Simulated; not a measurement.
Starting structure for H on the 1x1 (0001) surface of WC-type MoN (cut with top plane Mo), one in a 2x2 cell, started at the site 'hollow Mo-Mo-Mo'.

Host crystal: WC-type MoN, a metal or without a clear band gap (PBE).

```yaml
crystal:
  lattice:
    - [5.74317, 0.00000, 0.00000]
    - [-2.87158, 4.97373, 0.00000]
    - [0.00000, 0.00000, 28.00000]
  atoms:
    - { symbol: Mo, position: [0.00000, 0.00000, 0.34973] }
    - { symbol: Mo, position: [0.00000, 0.50000, 0.34973] }
    - { symbol: Mo, position: [0.50000, 0.00000, 0.34973] }
    - { symbol: Mo, position: [0.50000, 0.50000, 0.34973] }
    - { symbol: N, position: [0.16667, 0.33333, 0.39810] }
    - { symbol: N, position: [0.16667, 0.83333, 0.39810] }
    - { symbol: N, position: [0.66667, 0.33333, 0.39810] }
    - { symbol: N, position: [0.66667, 0.83333, 0.39810] }
    - { symbol: Mo, position: [0.00000, 0.00000, 0.44915] }
    - { symbol: Mo, position: [0.00000, 0.50000, 0.44915] }
    - { symbol: Mo, position: [0.50000, 0.00000, 0.44915] }
    - { symbol: Mo, position: [0.50000, 0.50000, 0.44915] }
    - { symbol: N, position: [0.16667, 0.33333, 0.50000] }
    - { symbol: N, position: [0.16667, 0.83333, 0.50000] }
    - { symbol: N, position: [0.66667, 0.33333, 0.50000] }
    - { symbol: N, position: [0.66667, 0.83333, 0.50000] }
    - { symbol: Mo, position: [0.00000, 0.00000, 0.55085] }
    - { symbol: Mo, position: [0.00000, 0.50000, 0.55085] }
    - { symbol: Mo, position: [0.50000, 0.00000, 0.55085] }
    - { symbol: Mo, position: [0.50000, 0.50000, 0.55085] }
    - { symbol: N, position: [0.16667, 0.33333, 0.60190] }
    - { symbol: N, position: [0.16667, 0.83333, 0.60190] }
    - { symbol: N, position: [0.66667, 0.33333, 0.60190] }
    - { symbol: N, position: [0.66667, 0.83333, 0.60190] }
    - { symbol: Mo, position: [0.00000, 0.00000, 0.65027] }
    - { symbol: Mo, position: [0.00000, 0.50000, 0.65027] }
    - { symbol: Mo, position: [0.50000, 0.00000, 0.65027] }
    - { symbol: Mo, position: [0.50000, 0.50000, 0.65027] }
    - { symbol: H, position: [0.33333, 0.16667, 0.68313] }
```

Calculation: PBE (plane waves to 420 eV, PAW).

Model: 29-atom slab, 8.4 Å thick at the start under the adsorbate (thin: gaps and levels are the slab's own), 6x6x1 mesh, Fermi-Dirac 0.1 eV, dipole correction, 12 atoms held, the rest relaxed; symmetry of the start imposed; no spin, no spin-orbit, no U, no dispersion correction. Held atoms (counted from 1): 1, 2, 3, 4, 5, 6, 7, 8, 9, 10, 11, 12.

### Question
Which atoms move most when this structure relaxes, how far, and what energy is gained?

### Answer
the energy falls by 0.098 eV. At the end it is bonded to 3 Mo. In PBE it is, or lies within 0.03 eV of, the lowest of the starts that converged. Moves over a fifth of the largest (Å, atoms counted from 1):

```
atom    Δx    Δy    Δz
----  ----  ----  ----
H29   0.00  0.00  0.22
```

Path of the relaxation:

```csv
step,E − E_final (eV),largest force component (eV/Å)
1,0.098,0.876
2,0.005,0.144
3,0.000,0.038
4,0.000,0.029
```
